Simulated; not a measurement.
## A slab of composition Si4Br (10 atoms a cell, 14.7 Å from the lowest to the highest atom), built from the crystal Si of space group 227, at the in-plane lattice given

Computed with PBE (plane waves to 420 eV, PAW).

Set-up: 10 atoms; mesh 6x6x1; 0.025 eV smearing; dipole correction on; all atoms relaxed; start symmetry kept, larger cells not searched; no spin, no spin-orbit, no U.

End structure:

```xyz
10
Lattice="3.8396 0.0000 0.0000 1.9198 3.3252 0.0000 0.0000 0.0000 32.5000" Properties=species:S:1:pos:R:3 pbc="T T T"
Si     1.9198     1.1084    10.1949
Si     3.8396     2.2168    10.9750
Si     3.8396     2.2168    13.3425
Si     0.0000     0.0000    14.1423
Si     0.0000     0.0000    16.5065
Si     1.9198     1.1084    17.3063
Si     1.9198     1.1084    19.6738
Si     3.8396     2.2168    20.4539
Br     1.9198     1.1084     7.9535
Br     3.8396     2.2168    22.6953
```

| Property | Result |
|---|---|
| gap of the slab on its k-mesh | 0.83 eV |
| highest filled level below the top vacuum level | 5.28 eV |
| energy released by relaxation | 0.008 eV |
| cost | very roughly 4 core-minutes |
